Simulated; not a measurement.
## Several settings converged on a (111) slab of NiSi2 (cut from a parent of space group no. 225; 9 atoms in the cell)

```
NiSi2
1.0
    3.81397     0.00000     0.00000
    1.90699     3.30300     0.00000
    0.00000     0.00000    21.78519
Ni Si
3 6
Direct
  0.00000   0.00000   0.35705
  0.33333   0.33333   0.50000
  0.66667   0.66667   0.64295
  0.66667   0.66667   0.32132
  0.33333   0.33333   0.39279
  0.00000   0.00000   0.46426
  0.66667   0.66667   0.53573
  0.33333   0.33333   0.60721
  0.00000   0.00000   0.67868
```

Base method: PBE (plane waves, PAW).

Base settings: basis.ecutwfc = 420 eV; kpoints.mp_grid.grid = 9 9 1; hamiltonian.xc = pbe; hamiltonian.pseudopotentials = {kind: paw} (the program's default PAW files); scf.occupations.method = gaussian; scf.occupations.width = 0.1 eV.

The count of work is k-points × plane waves × bands × iterations; it is no time. 

**The k-point mesh**

Only quantities that move along the ladder and can be compared are tabulated.

| kpoints.mp_grid.grid | free energy less the last step's (meV/atom) | largest difference of a force vector from the last step's (eV/Å) | count of work / last |
|---|---|---|---|
| 2 2 1 | 220.99 | 1.247 | 0.035 |
| 3 3 1 | 33.69 | 0.322 | 0.043 |
| 4 4 1 | 25.39 | 0.031 | 0.070 |
| 5 5 1 | 4.80 | 0.184 | 0.079 |
| 6 6 1 | 1.63 | 0.122 | 0.11 |
| 7 7 1 | 3.75 | 0.064 | 0.13 |
| 9 9 1 | -0.50 | 0.052 | 0.17 |
| 10 10 1 | -0.21 | 0.058 | 0.18 |
| 12 12 1 | -0.32 | 0.074 | 0.30 |
| 14 14 1 | 0.33 | 0.050 | 0.34 |
| 16 16 1 | 0.31 | 0.039 | 0.43 |
| 19 19 1 | -0.22 | 0.012 | 0.63 |
| 22 22 1 | -0.05 | 0.017 | 0.74 |
| 26 26 1 | 0.00 | 0.000 | 1.0 |

Coarsest kpoints.mp_grid.grid that holds the forces within 0.02 eV/Å: not settled: the last two steps still differ by 0.017 eV/Å, over half the tolerance, so the ladder does not show it.

Coarsest kpoints.mp_grid.grid that holds the free energy within 2 meV/atom of the last step, with all finer ones: 9 9 1, at 0.17 of the last step's count of work; the step before is off by 3.8 meV/atom.

**The depth of the slab**

On the (111) slab of NiSi2 (cut from a parent of space group no. 225; 3 atoms in the cell), and deeper slabs.

Surface energy = (E_slab − N e_bulk)/2A, with e_bulk from the bulk crystal on its finest mesh (286 k-points); errors per atom of slab and bulk, whose meshes differ, grow with N. The bulk cell stands at 4.5 GPa at this level, so the slab is strained in the plane.

The mesh stays at the base's, so the ladder's end is converged at best in this setting alone.

Only quantities that move along the ladder and can be compared are tabulated.

```csv
atoms,unrelaxed surface energy (J/m²),count of work / last
3,1.242,0.045
6,1.067,0.091
9,1.016,0.18
12,1.009,0.27
15,1.028,0.39
18,1.038,0.51
24,1.023,0.91
27,1.020,1.0
```

Smallest size that holds the unrelaxed surface energy within 0.1 J/m² of the last step, with all finer ones: 6, at 0.091 of the last step's count of work; the step before is off by 0.22 J/m².

On the base run: the starting cell has typed, rounded lattice constants, without a prior relaxation at this level. The slab is cut from that crystal, and its faces are unrelaxed. Its lattice was rescaled by up to half a per cent. Spin polarisation is off.

Keys are those of the program.
